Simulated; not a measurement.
A structure of MoTe2 on WTe2 (WTe2 trigonal-prismatic (1H), a metastable form; MoTe2 trigonal-prismatic (1H); the planes next to the gap being Te below and Te above; layers strained to one cell) off equilibrium:

```
CELL_PARAMETERS angstrom
      3.51016     0.00000     0.00000
     -1.75508     3.03989     0.00000
      0.00000     0.00000    28.34000
ATOMIC_POSITIONS crystal
  Te 0.66667 0.33333 0.31757
  W  0.33333 0.66667 0.38144
  Te 0.66667 0.33333 0.44531
  Te 0.00000 0.00000 0.55469
  Mo 0.66667 0.33333 0.61856
  Te 0.00000 0.00000 0.68243
```

Calculation: PBE (plane waves to 420 eV, PAW). Spin–orbit coupling is left out; the runs are not spin-polarised. Its k-point mesh 9×9×1, Fermi–Dirac width 0.01 eV. A dipole correction is on.

Problem. What forces act on the atoms (eV/Å, in the order given)?

Solution. 
| atom | Fx | Fy | Fz |
|---|---|---|---|
| Te1 | 0.000 | 0.000 | -0.354 |
| W2 | 0.000 | 0.000 | -0.028 |
| Te3 | 0.000 | 0.000 | 0.026 |
| Te4 | 0.000 | 0.000 | 0.060 |
| Mo5 | 0.000 | 0.000 | 0.117 |
| Te6 | 0.000 | 0.000 | 0.179 |
